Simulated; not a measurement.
# GaSe: response to strain

Start from GaSe in the beta-GaS type structure (space group P6_3/mmc, No. 194; a = 3.769 Å, c = 15.964 Å; layered, stacked along the Cartesian z axis). Axes: x lies along a and z along c of the hexagonal cell.

Strains are applied to the cell and any free atomic positions relax; under biaxial strain the out-of-plane vector relaxes too; under stress the whole cell relaxes.

Method: Kohn–Sham DFT with the PBE-D3(BJ) functional, run with PAW and 420 eV plane waves, spin-orbit coupling left out, earlier PAW set.

Notes on the quantities. electron mass: principal values.

| change | gap character | electron mass | band gap | volume per atom |
|---|---|---|---|---|
| base | direct at Γ | 0.095, 0.12, 0.12 mₑ (at Γ) | 0.87 eV | 24.55 Å³ |
| biaxial strain −2.15 %, plane normal [001], relaxed out of plane | indirect, Γ → M | 0.23, 0.45, 0.50 mₑ (at M) | 1.22 eV | 23.76 Å³ |
| biaxial strain +0.48 %, plane normal [001], relaxed out of plane | direct at Γ | … | … | … |
| biaxial strain +0.69 %, plane normal [001], relaxed out of plane | direct at Γ | 0.083, 0.12, 0.12 mₑ (at Γ) | 0.71 eV | 24.80 Å³ |
| uniaxial strain ε_yy = +4.11 % | direct at Γ | 0.065, 0.11, 0.12 mₑ (at Γ) | 0.47 eV | 25.56 Å³ |
| uniaxial strain ε_yy = +5.94 % | direct at Γ | 0.049, 0.10, 0.11 mₑ (at Γ) | 0.31 eV | 26.01 Å³ |
| uniaxial stress, 5 GPa compression along x | indirect, Γ → S | 0.22, 0.35, 0.50 mₑ (at S) | 1.08 eV | 23.79 Å³ |

**Question.** What belongs in the blanks?

**Answer.** 
- biaxial strain +0.48 %, plane normal [001], relaxed out of plane, electron mass: 0.087, 0.12, 0.12 mₑ (at Γ)
- biaxial strain +0.48 %, plane normal [001], relaxed out of plane, band gap: 0.76 eV
- biaxial strain +0.48 %, plane normal [001], relaxed out of plane, volume per atom: 24.73 Å³

Masses are band curvatures over ±0.01 Å⁻¹ around the edge. Beyond what the load breaks, stability against distortions was not tested. k-point labels follow each cell's own Brillouin zone.
